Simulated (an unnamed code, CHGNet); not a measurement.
For 1T (CdI2-type) CaI2, the machine-learned potential CHGNet 0.3.0 (trained on PBE and PBE+U data) gives:

```
Item                   Value
-------------------  -------
lattice parameter a  4.649 Å
c axis length        7.519 Å
```

Problem. What does HSE06 in the unnamed code (PAW) give for the same quantities?

Solution. 
- lattice constant a: 4.538 Å (drops by 2.4 %)
- lattice parameter c: 7.674 Å (rises by 2.1 %)

Changes are worked out from the printed values.

Unless a cell is named, each level is at its own relaxed cell (CHGNet 0.3.0 46.92, HSE06 45.62 Å³/atom).

Caveats: the cell comes from a level without a dispersion term, which matters for the spacing of layers, chains or molecules (HSE06). The unnamed code's density-functional and Hartree–Fock values are scalar-relativistic unless marked +SOC, with PAW data made under PBE.

The unnamed code is a program for electronic structure.
